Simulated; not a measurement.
Consider interstitial H in zinc-blende AlSb, charge state -1. Calculation: PBE, PAW (plane waves to 420 eV).

64-site cell at the relaxed PBE lattice, one k-point at (0.250, 0.250, 0.250), smearing 0.01 eV, spin-restricted, no finite-size correction. Static, classical nuclei. Spin-orbit coupling is left out. The charge state is imposed; whether it is stable for some Fermi level was not computed. Sites that were not tried may lie lower.

Barriers: single points on a 2×2×2 k-point mesh shifted by half a step at the bands' geometries (they differ from the bands' own by up to 0.13 eV, and are uncertain by about as much).

Relaxed starting cell (atoms counted from 1):

```yaml
crystal:
  lattice:
    - [12.44979, 0.00000, 0.00000]
    - [0.00000, 12.44979, 0.00000]
    - [0.00000, 0.00000, 12.44979]
  atoms:
    - { symbol: Al, position: [0.00465, 0.99406, 0.00389] }
    - { symbol: Al, position: [0.99387, 0.99759, 0.49774] }
    - { symbol: Al, position: [0.99751, 0.50069, 0.99679] }
    - { symbol: Al, position: [0.99764, 0.49851, 0.49737] }
    - { symbol: Al, position: [0.49841, 0.99761, 0.99321] }
    - { symbol: Al, position: [0.49482, 0.99820, 0.49399] }
    - { symbol: Al, position: [0.49809, 0.49849, 0.99692] }
    - { symbol: Al, position: [0.49628, 0.49792, 0.49557] }
    - { symbol: Sb, position: [0.11306, 0.12730, 0.37503] }
    - { symbol: Sb, position: [0.12026, 0.12262, 0.87158] }
    - { symbol: Sb, position: [0.12030, 0.62390, 0.37030] }
    - { symbol: Sb, position: [0.12388, 0.62711, 0.87462] }
    - { symbol: Sb, position: [0.62199, 0.12280, 0.37046] }
    - { symbol: Sb, position: [0.62311, 0.12421, 0.87048] }
    - { symbol: Sb, position: [0.62317, 0.62281, 0.37187] }
    - { symbol: Sb, position: [0.62274, 0.62431, 0.87182] }
    - { symbol: Al, position: [0.99389, 0.25002, 0.24515] }
    - { symbol: Al, position: [0.99762, 0.24975, 0.74613] }
    - { symbol: Al, position: [0.00461, 0.75624, 0.24177] }
    - { symbol: Al, position: [0.99745, 0.74920, 0.74820] }
    - { symbol: Al, position: [0.49515, 0.24663, 0.24595] }
    - { symbol: Al, position: [0.49622, 0.24791, 0.74562] }
    - { symbol: Al, position: [0.49846, 0.74541, 0.24516] }
    - { symbol: Al, position: [0.49805, 0.74939, 0.74606] }
    - { symbol: Sb, position: [0.12199, 0.37393, 0.12128] }
    - { symbol: Sb, position: [0.12382, 0.37462, 0.62228] }
    - { symbol: Sb, position: [0.13910, 0.89065, 0.13836] }
    - { symbol: Sb, position: [0.12203, 0.87365, 0.62155] }
    - { symbol: Sb, position: [0.62298, 0.37461, 0.12312] }
    - { symbol: Sb, position: [0.62180, 0.37340, 0.62109] }
    - { symbol: Sb, position: [0.62227, 0.87366, 0.12132] }
    - { symbol: Sb, position: [0.62280, 0.87558, 0.62208] }
    - { symbol: Al, position: [0.28558, 0.03725, 0.28492] }
    - { symbol: Al, position: [0.24721, 0.99886, 0.74733] }
    - { symbol: Al, position: [0.24724, 0.49964, 0.24650] }
    - { symbol: Al, position: [0.24638, 0.50070, 0.74835] }
    - { symbol: Al, position: [0.74817, 0.99882, 0.24643] }
    - { symbol: Al, position: [0.74891, 0.99805, 0.74822] }
    - { symbol: Al, position: [0.74906, 0.50072, 0.24564] }
    - { symbol: Al, position: [0.74712, 0.49882, 0.74640] }
    - { symbol: Sb, position: [0.37571, 0.12727, 0.11249] }
    - { symbol: Sb, position: [0.37119, 0.12279, 0.62104] }
    - { symbol: Sb, position: [0.37103, 0.62391, 0.11955] }
    - { symbol: Sb, position: [0.37259, 0.62281, 0.62246] }
    - { symbol: Sb, position: [0.87233, 0.12263, 0.11947] }
    - { symbol: Sb, position: [0.87119, 0.12420, 0.62245] }
    - { symbol: Sb, position: [0.87536, 0.62711, 0.12315] }
    - { symbol: Sb, position: [0.87253, 0.62431, 0.62202] }
    - { symbol: Al, position: [0.24589, 0.24999, 0.99323] }
    - { symbol: Al, position: [0.24656, 0.24669, 0.49439] }
    - { symbol: Al, position: [0.24250, 0.75625, 0.00386] }
    - { symbol: Al, position: [0.24587, 0.74541, 0.49775] }
    - { symbol: Al, position: [0.74683, 0.24976, 0.99689] }
    - { symbol: Al, position: [0.74642, 0.24796, 0.49555] }
    - { symbol: Al, position: [0.74892, 0.74921, 0.99674] }
    - { symbol: Al, position: [0.74677, 0.74939, 0.49733] }
    - { symbol: Sb, position: [0.37119, 0.37338, 0.37047] }
    - { symbol: Sb, position: [0.37254, 0.37479, 0.87052] }
    - { symbol: Sb, position: [0.37554, 0.86452, 0.37482] }
    - { symbol: Sb, position: [0.37102, 0.87199, 0.87159] }
    - { symbol: Sb, position: [0.87124, 0.37485, 0.37181] }
    - { symbol: Sb, position: [0.87259, 0.37452, 0.87187] }
    - { symbol: Sb, position: [0.87233, 0.87195, 0.37030] }
    - { symbol: Sb, position: [0.87532, 0.87564, 0.87459] }
    - { symbol: H, position: [0.36417, 0.11513, 0.36338] }
```
Cell charge -1.

End state 1 differs by these moves (Å; atoms that move under 0.08 Å are left out):

```tsv
atom	element	Δx	Δy	Δz
1	Al	-0.10	0.06	-0.09
19	Al	-0.06	-0.04	0.04
21	Al	0.06	0.09	-0.03
27	Sb	-0.17	-0.15	-0.20
29	Sb	0.06	0.08	0.00
33	Al	-0.50	-0.48	-0.32
36	Al	0.02	0.05	-0.07
38	Al	0.04	0.04	-0.06
41	Sb	0.59	0.62	-0.64
51	Al	0.04	-0.08	-0.09
58	Sb	-0.06	0.05	-0.04
59	Sb	-0.06	0.06	0.01
65	H	-0.45	-0.43	-1.97
```

Problem. Give the forward and backward barriers to end state 1 at the level PBE, PAW.

Solution. forward 1.26 eV, backward 0.12 eV; at the saddle point atom 65 has neighbours Al at 1.60 Å. The saddle point's order was not checked, and it lies on a symmetry element of the cell, where a band can be held.
